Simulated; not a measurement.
A computed series for Cu: response to strain

Take Cu in the fcc (Cu type) structure (space group Fm-3m, No. 225; a = 3.564 Å; relaxed with 0.1 eV smearing) as the base. Axes: x, y, z lie along the cube axes.

Strains are applied to the cell and any free atomic positions relax; under biaxial strain the out-of-plane vector relaxes too.

Level of theory: DFT with PBEsol, PAW potentials and a 420 eV plane-wave cutoff, no SOC.

Candidates:
(a) biaxial strain −0.83 %, plane normal [111], relaxed out of plane
(b) biaxial strain −0.42 %, plane normal [111], relaxed out of plane
(c) biaxial strain −2.50 %, plane normal [111], relaxed out of plane

Q: Order them by out-of-plane strain, highest first.

A: (c) biaxial strain −2.50 %, plane normal [111], relaxed out of plane (+1.79 %), (a) biaxial strain −0.83 %, plane normal [111], relaxed out of plane (+0.59 %), (b) biaxial strain −0.42 %, plane normal [111], relaxed out of plane (+0.30 %)

No phonon test of stability was made. The final runs are not spin-polarised.
